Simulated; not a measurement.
ZrSiO₄ (I4₁/amd, No. 141), treated with r²SCAN (plane waves, PAW).

Settings: plane-wave cutoff 600 eV, 8×8×8 k mesh, scalar-relativistic PAW data made under PBE.

Computed at the level's own relaxed cell.

Hill averages of the elastic tensor: K = 226.4 GPa, G = 106.5 GPa. Volume 10.946 Å³/atom, mean atomic mass 30.551 u.

Q: Work out the density, the sound velocities of a polycrystal and the elastic Debye temperature at this level.

A: ρ = 1.66054 × 30.551/10.946 = 4.635 g/cm³. v_l = √[(K + 4G/3)/ρ] = 8.915 km/s and v_t = √(G/ρ) = 4.793 km/s. The mean follows from 3/v_m³ = 1/v_l³ + 2/v_t³: v_m = 5.351 km/s. Θ_D = (ħ/k_B) v_m (6π²/V)^(1/3) = 76.38 K Å s/km × 5.351 × 1.7555 Å⁻¹ = 718 K, counting all atoms of the cell.
